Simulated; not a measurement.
We look at the surface energy of the Be(0001) slab, the mean of its two faces. Reaction: 12 Be (hcp) → cell A.

Cell A: a slab of Be (hcp, P6₃/mmc) cut along (0001), 12 atoms, hexagonal cell of 2.26 Å (4.4 Å²), symmetry P-3m1, 19.8 Å thick under 16 Å of vacuum, in-plane vectors held at the crystal's; planes from bottom to top: Be × 12; all atoms within 0.5 Å of the crystal's sites, so no reconstruction; spin state with PBE: run without spin, k-point mesh 23×23×1.
```
CELL_PARAMETERS angstrom
      2.26391     0.00000     0.00000
      1.13195     1.96060     0.00000
      0.00000     0.00000    35.45591
ATOMIC_POSITIONS crystal
  Be 0.66667 0.66667 0.22130
  Be 0.00000 0.00000 0.27296
  Be 0.66667 0.66667 0.32374
  Be 0.00000 0.00000 0.37426
  Be 0.66667 0.66667 0.42458
  Be 0.00000 0.00000 0.47487
  Be 0.66667 0.66667 0.52513
  Be 0.00000 0.00000 0.57542
  Be 0.66667 0.66667 0.62574
  Be 0.00000 0.00000 0.67626
  Be 0.66667 0.66667 0.72704
  Be 0.00000 0.00000 0.77870
```

Reference: Be (hcp, P6₃/mmc), 2 atoms in the cell, a perfect crystal on lattice vectors that match the other cells', k-point mesh 23×23×13 on the run's own vectors.

Plane-wave PAW calculations with the program, its PAW set soft_1, cutoff 500 eV. The structures are at rest with PBE, within the held lattices; other levels are single points on them. Neutral cells; Fermi-Dirac smearing of at most 0.10 eV in the solids, energies taken to zero width. The lattices are those relaxed with PBE, so at other levels the solids can be strained. A dispersion term (D3(BJ), or D4 for r2SCAN) was computed beside these levels and is taken off wherever the name lacks it. No zero-point or thermal terms. No structure search was made; lower ones may exist. No correction for cell size.

**Question.** Give the value at the level r2SCAN.

**Answer.** 1.86 J/m², for 12 Be (hcp) → cell A.
